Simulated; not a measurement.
Start from Au in the fcc (Cu type) structure (space group Fm-3m, No. 225; a = 4.124 Å). Axes: x, y, z lie along the cube axes.

Structures relaxed with DFT with r2SCAN, PAW potentials and a 500 eV plane-wave cutoff, no spin-orbit coupling.

Base:

Simulated powder pattern, Cu Kα, λ = 1.54184 Å (kinematic, ideal powder, no thermal factors, no anomalous dispersion; the 14 strongest lines at most, above 2 %, up to 2θ = 90°):

```csv
2θ (°),I/Imax (%),hkl
37.78,100,(111)
43.91,49,(200)
63.84,33,(220)
76.63,40,(311)
80.71,12,(222)
```

Modification: biaxial strain +0.91 %, plane normal [111], relaxed out of plane (Cartesian); in-plane vectors clamped, the third vector and the atoms free.

Question: How do the reflections move or split?

Answer: 
Simulated powder pattern, Cu Kα, λ = 1.54184 Å (kinematic, ideal powder, no thermal factors, no anomalous dispersion; the 14 strongest lines at most, above 2 %, up to 2θ = 90°):

```json
[
 {"2θ (°)": "37.54", "I/Imax (%)": "100", "hkl": "(1 1 -1)"},
 {"2θ (°)": "38.41", "I/Imax (%)": "31", "hkl": "(111)"},
 {"2θ (°)": "43.88", "I/Imax (%)": "65", "hkl": "(200)"},
 {"2θ (°)": "63.20", "I/Imax (%)": "22", "hkl": "(2 0 -2)"},
 {"2θ (°)": "64.39", "I/Imax (%)": "21", "hkl": "(220)"},
 {"2θ (°)": "75.88", "I/Imax (%)": "13", "hkl": "(1 1 -3)"},
 {"2θ (°)": "76.44", "I/Imax (%)": "26", "hkl": "(3 1 -1)"},
 {"2θ (°)": "77.54", "I/Imax (%)": "13", "hkl": "(311)"},
 {"2θ (°)": "80.11", "I/Imax (%)": "12", "hkl": "(2 2 -2)"},
 {"2θ (°)": "82.28", "I/Imax (%)": "3.7", "hkl": "(222)"}
]
```

The indices refer to the base's conventional cell; one index is shown for lines that coincide. The space group is now R-3m (No. 166).

The out-of-plane contraction rests on a single k-mesh (19 × 19 × 19, 0.05 eV Fermi-Dirac smearing) and is larger than gold's measured elastic constants suggest. The pattern of splitting follows from symmetry, but the splittings are probably somewhat too wide, and the small shift of (200) is uncertain.

Whether these cells are dynamically stable was not tested.
